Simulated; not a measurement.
Band offsets of HgTe less MgTe at a (111) junction, both in the zinc blende type (MgTe held in this type, which need not be the stable form) on the lattice of MgTe, plain interfaces, from a 4/5 superlattice relaxed at PBE. Every level ran on that geometry; hybrids on coarser meshes.

Methods: PBE (plane waves to 420 eV, PAW); HSE06 (plane waves to 420 eV, PAW); HSE06 with spin-orbit coupling (plane waves to 420 eV, PAW). Geometries and values that name no level are of the first. Values not marked SOC have no spin–orbit coupling. Its k-point mesh 9×9×1, Fermi–Dirac width 0.01 eV. HSE06 ran on meshes of its own (6×6×2, 6×6×1); its edges and gaps are taken over the mesh and over extra points off it, mostly where PBE has its edges.

```
level      valence offset (eV)  conduction offset (eV)  alignment
---------  -------------------  ----------------------  ---------
HSE06                    +1.19                       –          –
HSE06+SOC                +1.26                       –          –
```

### Question
Why is there no PBE row?

### Answer
PBE closes the gap, or all but closes it, in a layer or in the superlattice, so band counts don't tell its edges and its line-up can't be trusted.
